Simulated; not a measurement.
Start of a relaxation of (SiC)5/(AlN)1 wurtzite (0001) superlattice on SiC (SiC held in this type, which need not be the stable form):

```
CELL_PARAMETERS angstrom
      3.09191     0.00000     0.00000
     -1.54595     2.67767     0.00000
      0.00000     0.00000    15.22046
ATOMIC_POSITIONS crystal
  Si 0.33333 0.66667 0.00000
  C  0.33333 0.66667 0.12535
  Si 0.66667 0.33333 0.16669
  C  0.66667 0.33333 0.29205
  Si 0.33333 0.66667 0.33339
  C  0.33333 0.66667 0.45874
  Si 0.66667 0.33333 0.50008
  C  0.66667 0.33333 0.62544
  Si 0.33333 0.66667 0.66678
  C  0.33333 0.66667 0.79213
  Al 0.66667 0.33333 0.83345
  N  0.66667 0.33333 0.95868
```

Calculation: PBE (plane waves to 420 eV, PAW). Spin–orbit coupling is left out. Its k-point mesh 9×9×2, Fermi–Dirac width 0.01 eV.

Held fixed: cell quantities a, b, angles; free forces relaxed under 0.02 eV/Å.

Q: What does it relax into, and how much energy is released?

A: The energy falls by 0.342 eV, and the end has space group P3m1, which the start had and the run cannot lower.

```
CELL_PARAMETERS angstrom
      3.09191     0.00000     0.00000
     -1.54595     2.67767     0.00000
      0.00000     0.00000    15.26935
ATOMIC_POSITIONS crystal
  Si 0.33333 0.66667 0.00259
  C  0.33333 0.66667 0.12454
  Si 0.66667 0.33333 0.16847
  C  0.66667 0.33333 0.29125
  Si 0.33333 0.66667 0.33487
  C  0.33333 0.66667 0.45765
  Si 0.66667 0.33333 0.50126
  C  0.66667 0.33333 0.62400
  Si 0.33333 0.66667 0.66839
  C  0.33333 0.66667 0.78906
  Al 0.66667 0.33333 0.82423
  N  0.66667 0.33333 0.96649
```
